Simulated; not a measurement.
We look at the formation energy of Al4C3 (R-3m) from the elements. Reaction: 3 C (graphite) + 4 Al (fcc) → Al4C3 (R-3m). Negative: the products are lower in energy. The value is per atom of the solid.

Al4C3 (R-3m), 7 atoms in the cell, k-point mesh 12×12×12 on the run's own vectors.
```cif
data_C9Al12
_chemical_formula_sum 'Al12 C9'
_space_group_name_H-M_alt 'R-3m :H'
_space_group_IT_number 166
_space_group_name_Hall '-R 3 2"'
_cell_length_a 3.32833
_cell_length_b 3.32833
_cell_length_c 24.90662
_cell_angle_alpha 90.000
_cell_angle_beta 90.000
_cell_angle_gamma 120.000
loop_
_atom_site_label
_atom_site_type_symbol
_atom_site_symmetry_multiplicity
_atom_site_Wyckoff_symbol
_atom_site_fract_x
_atom_site_fract_y
_atom_site_fract_z
_atom_site_occupancy
Al1 Al 6 c 0.00000 0.00000 0.12986 1
C1 C 6 c 0.00000 0.00000 0.21673 1
Al2 Al 6 c 0.00000 0.00000 0.29352 1
C2 C 3 a 0.00000 0.00000 0.00000 1
```
(The calculation used a cell of 7 atoms; values per cell refer to that cell.)

C (graphite, P6₃/mmc), 4 atoms in the cell, k-point mesh 18×18×6 on the run's own vectors. Conventional cell: a = b = 2.465 Å, c = 6.742 Å, α = β = 90.00°, γ = 120.00°.

Al (fcc, Fm-3m), 1 atom in the cell, k-point mesh 26×26×26 on the run's own vectors. Conventional cell: a = b = c = 3.9834 Å, α = β = γ = 90.00°.

Computed with an electronic-structure code (plane waves, PAW), the program's default PAW set, cutoff 500 eV. The structures are at rest with PBE+D3(BJ); other levels are single points on them. Neutral cells; Fermi-Dirac smearing of at most 0.10 eV in the solids, energies taken to zero width. The lattices are those relaxed with PBE+D3(BJ), so at other levels the solids can be strained. A dispersion term (D3(BJ), or D4 for r2SCAN) was computed beside these levels and is taken off wherever the name lacks it. Static lattices, no vibrational contributions. No structure search was made; lower ones may exist.

Question: What value does r2SCAN give?

Answer: -0.22 eV/atom, for 3 C (graphite) + 4 Al (fcc) → Al4C3 (R-3m).

The program is a first-principles code.
